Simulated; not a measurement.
Starting geometry of a relaxation of a model of amorphous Si45O18N48, as a machine-learned potential (CHGNet) and a short ab initio anneal left it, thermal displacements included (the thermostat lags, so the frame can be far hotter than the set 300 K). It is a model cell: composition and starting density were chosen by hand, and all elements were melted together.

```yaml
crystal:
  lattice:
    - [11.44743, 0.00000, 0.00000]
    - [0.00000, 11.44743, 0.00000]
    - [0.00000, 0.00000, 11.44743]
  atoms:
    - { symbol: Si, position: [0.92454, 0.45581, 0.69034] }
    - { symbol: Si, position: [0.63749, 0.87957, 0.77246] }
    - { symbol: Si, position: [0.16526, 0.82416, 0.65540] }
    - { symbol: Si, position: [0.33791, 0.50467, 0.04815] }
    - { symbol: Si, position: [0.48551, 0.00835, 0.38348] }
    - { symbol: Si, position: [0.87636, 0.48841, 0.98108] }
    - { symbol: Si, position: [0.42513, 0.05468, 0.12171] }
    - { symbol: Si, position: [0.57927, 0.46953, 0.94340] }
    - { symbol: Si, position: [0.05139, 0.06731, 0.62919] }
    - { symbol: Si, position: [0.15063, 0.88232, 0.09112] }
    - { symbol: Si, position: [0.61466, 0.90595, 0.18824] }
    - { symbol: Si, position: [0.40721, 0.81467, 0.04135] }
    - { symbol: Si, position: [0.29771, 0.30976, 0.24222] }
    - { symbol: Si, position: [0.40422, 0.57715, 0.59121] }
    - { symbol: Si, position: [0.57761, 0.41064, 0.66376] }
    - { symbol: Si, position: [0.70525, 0.08691, 0.78213] }
    - { symbol: Si, position: [0.23696, 0.18082, 0.81007] }
    - { symbol: Si, position: [0.69303, 0.32675, 0.11425] }
    - { symbol: Si, position: [0.32026, 0.52954, 0.39180] }
    - { symbol: Si, position: [0.79209, 0.33984, 0.83271] }
    - { symbol: Si, position: [0.05376, 0.88103, 0.84032] }
    - { symbol: Si, position: [0.91728, 0.69171, 0.07876] }
    - { symbol: Si, position: [0.65570, 0.72620, 0.98844] }
    - { symbol: Si, position: [0.34908, 0.44499, 0.80547] }
    - { symbol: Si, position: [0.24318, 0.65992, 0.88995] }
    - { symbol: Si, position: [0.46785, 0.73561, 0.80316] }
    - { symbol: Si, position: [0.10289, 0.08316, 0.03324] }
    - { symbol: Si, position: [0.78707, 0.09927, 0.08919] }
    - { symbol: Si, position: [0.16887, 0.55821, 0.64602] }
    - { symbol: Si, position: [0.65444, 0.81141, 0.44484] }
    - { symbol: Si, position: [0.78007, 0.54526, 0.51303] }
    - { symbol: Si, position: [0.58825, 0.57896, 0.42044] }
    - { symbol: Si, position: [0.63909, 0.19177, 0.53073] }
    - { symbol: Si, position: [0.82641, 0.32779, 0.35508] }
    - { symbol: Si, position: [0.78370, 0.51602, 0.26338] }
    - { symbol: Si, position: [0.41907, 0.86304, 0.59077] }
    - { symbol: Si, position: [0.87353, 0.23474, 0.57331] }
    - { symbol: Si, position: [0.44890, 0.00520, 0.86036] }
    - { symbol: Si, position: [0.87960, 0.90844, 0.05718] }
    - { symbol: Si, position: [0.79022, 0.98502, 0.60072] }
    - { symbol: Si, position: [0.28703, 0.66632, 0.16291] }
    - { symbol: Si, position: [0.07034, 0.21624, 0.39956] }
    - { symbol: Si, position: [0.24033, 0.00841, 0.46955] }
    - { symbol: Si, position: [0.56141, 0.55436, 0.14785] }
    - { symbol: Si, position: [0.28702, 0.27492, 0.00612] }
    - { symbol: O, position: [0.14367, 0.69572, 0.58750] }
    - { symbol: O, position: [0.05807, 0.48361, 0.66772] }
    - { symbol: O, position: [0.55572, 0.12371, 0.42734] }
    - { symbol: O, position: [0.35369, 0.09733, 0.80043] }
    - { symbol: O, position: [0.97620, 0.59530, 0.98594] }
    - { symbol: O, position: [0.24926, 0.62738, 0.31021] }
    - { symbol: O, position: [0.87409, 0.56146, 0.61528] }
    - { symbol: O, position: [0.64352, 0.85371, 0.30618] }
    - { symbol: O, position: [0.77718, 0.18751, 0.85022] }
    - { symbol: O, position: [0.76297, 0.91598, 0.48039] }
    - { symbol: O, position: [0.01699, 0.27025, 0.53117] }
    - { symbol: O, position: [0.92376, 0.89044, 0.89217] }
    - { symbol: O, position: [0.12800, 0.14394, 0.73234] }
    - { symbol: O, position: [0.94255, 0.24722, 0.32264] }
    - { symbol: O, position: [0.56428, 0.28235, 0.60317] }
    - { symbol: O, position: [0.36287, 0.41317, 0.31601] }
    - { symbol: O, position: [0.14276, 0.02281, 0.15648] }
    - { symbol: O, position: [0.67796, 0.18314, 0.10067] }
    - { symbol: N, position: [0.22644, 0.61187, 0.03640] }
    - { symbol: N, position: [0.12044, 0.94702, 0.95246] }
    - { symbol: N, position: [0.76554, 0.24333, 0.46397] }
    - { symbol: N, position: [0.27877, 0.81469, 0.13869] }
    - { symbol: N, position: [0.75867, 0.36596, 0.23763] }
    - { symbol: N, position: [0.00557, 0.81767, 0.10441] }
    - { symbol: N, position: [0.68335, 0.09500, 0.63269] }
    - { symbol: N, position: [0.87925, 0.47100, 0.83338] }
    - { symbol: N, position: [0.07212, 0.92091, 0.69180] }
    - { symbol: N, position: [0.46696, 0.90413, 0.74379] }
    - { symbol: N, position: [0.26875, 0.37640, 0.11041] }
    - { symbol: N, position: [0.78911, 0.35943, 0.00413] }
    - { symbol: N, position: [0.84970, 0.48975, 0.38874] }
    - { symbol: N, position: [0.64180, 0.40764, 0.80757] }
    - { symbol: N, position: [0.44823, 0.60051, 0.44663] }
    - { symbol: N, position: [0.45221, 0.48339, 0.68983] }
    - { symbol: N, position: [0.51018, 0.00935, 0.22785] }
    - { symbol: N, position: [0.39958, 0.72161, 0.65851] }
    - { symbol: N, position: [0.77305, 0.92376, 0.72931] }
    - { symbol: N, position: [0.79494, 0.76948, 0.02919] }
    - { symbol: N, position: [0.11628, 0.07985, 0.48348] }
    - { symbol: N, position: [0.86114, 0.57222, 0.16084] }
    - { symbol: N, position: [0.40830, 0.95887, 0.00114] }
    - { symbol: N, position: [0.64126, 0.56505, 0.27501] }
    - { symbol: N, position: [0.90922, 0.09187, 0.60220] }
    - { symbol: N, position: [0.40905, 0.58570, 0.14914] }
    - { symbol: N, position: [0.37476, 0.19413, 0.10862] }
    - { symbol: N, position: [0.37911, 0.72013, 0.91643] }
    - { symbol: N, position: [0.93153, 0.08223, 0.06089] }
    - { symbol: N, position: [0.85130, 0.32805, 0.68780] }
    - { symbol: N, position: [0.27474, 0.90658, 0.57574] }
    - { symbol: N, position: [0.26371, 0.51759, 0.52971] }
    - { symbol: N, position: [0.60236, 0.02115, 0.85518] }
    - { symbol: N, position: [0.55758, 0.80341, 0.08890] }
    - { symbol: N, position: [0.52179, 0.87996, 0.48046] }
    - { symbol: N, position: [0.70483, 0.67982, 0.47468] }
    - { symbol: N, position: [0.31492, 0.30572, 0.84839] }
    - { symbol: N, position: [0.61121, 0.75148, 0.84046] }
    - { symbol: N, position: [0.17685, 0.25263, 0.31013] }
    - { symbol: N, position: [0.15624, 0.76063, 0.81293] }
    - { symbol: N, position: [0.74283, 0.97192, 0.14410] }
    - { symbol: N, position: [0.63290, 0.59501, 0.02587] }
    - { symbol: N, position: [0.25677, 0.55529, 0.78296] }
    - { symbol: N, position: [0.56691, 0.41275, 0.08223] }
    - { symbol: N, position: [0.16442, 0.18622, 0.95795] }
    - { symbol: N, position: [0.63939, 0.48691, 0.54364] }
    - { symbol: N, position: [0.42150, 0.47808, 0.92240] }
    - { symbol: N, position: [0.34201, 0.03061, 0.37567] }
```

Computed with PBE, scalar-relativistic without spin-orbit coupling (plane waves to 420 eV, PAW). Sampling: the zone centre alone; Fermi-Dirac width 0.02 eV; no spin polarisation. The cell may change its volume and shape.

Bonds are counted up to Si-Si 2.60 Å, Si-O 1.94 Å, Si-N 2.10 Å, O-O 1.58 Å, O-N 1.64 Å, N-N 1.70 Å. Two cations that share two anions don't count as bonded, nor two that share one unless they lie closer than Si-Si 2.38 Å.

Task: What does the relaxation do?

Result: The energy falls by 143 meV/atom in 18 steps, and the largest force component goes from 4.94 to 0.029 eV/Å. The calculation finished and met its thresholds. The volume changes by -1.5 %, to 1478.3 Å³ (the energy change holds a step of up to some meV/atom where a fresh plane-wave basis is taken at the new cell). Stress components of up to 0.0 GPa stay. Mean coordination at one set of cut-offs (metal atoms count anions alone where O, N, F or Cl are present): Si 3.89 to 3.96, O 1.94 to 2.00, N 2.92 to 2.96. A later run seeded with moments lost them.

Task: Which 6 atoms move most, and how (Å, apart from the cell's own change and a common shift)?

Result: 
```
atom     dx     dy     dz
----  -----  -----  -----
N104   0.16  -0.18  -0.63
N82   -0.17   0.47   0.37
Si39  -0.08  -0.51  -0.27
O53    0.55   0.07  -0.12
Si2   -0.12   0.37   0.34
N96   -0.32   0.28   0.13
```
